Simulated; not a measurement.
## Defect calculation: Y interstitial in metastable tetragonal ZrO2

All values below come from PBE, PAW (plane waves to 420 eV). The supercell holds 96 host sites (2×2×2 repeats of the unit cell), with a 2×2×2 shifted k-point sampling for the final energies. Site at the start: void with 4O nearest. Energies of charged states are corrected for periodic images (point charge plus alignment at distant sites). Dielectric constants: PBE linear response of the host. A cell of this size leaves errors of a few tenths of an eV.  Spin–orbit coupling is left out. Each state is the lowest found from its start.

The name describes the start; the neighbours show where the atoms ended.

Charges from +3 to 0 were run; one beyond them could lie lower near a band edge.

```tsv
charge	moment (μB)	largest move off a lattice site (Å)	neighbours of the last Y atom of the defect at the end (Å)	image correction with alignment (eV)
+3	not spin-polarised	0.47	O 2.18, O 2.18, O 2.19, O 2.19, O 2.41, O 2.41, O 2.42, O 2.44 (the shell may go on)	0.86
+2†	1.0	0.49	O 2.24, O 2.25, O 2.25, O 2.26, O 2.37, O 2.38, O 2.38, O 2.38 (the shell may go on)	0.59
+1†	not spin-polarised	0.59	O 2.27, O 2.27, O 2.28, O 2.30, O 2.34, O 2.35, O 2.37, O 2.38 (the shell may go on)	0.30
0†	1.0	0.60	O 2.28, O 2.29, O 2.29, O 2.30, O 2.35, O 2.36, O 2.39, O 2.43 (the shell may go on)	0.00
```

† Not settled in this cell, so no level is given: charge +2: carriers not clearly localised; charge +1: carriers not clearly localised; charge 0: carriers not clearly localised.

Flagged in the runs: a host whose relaxation on this sampling wasn't shown to rest, a strain field that reaches the edge of the cell.
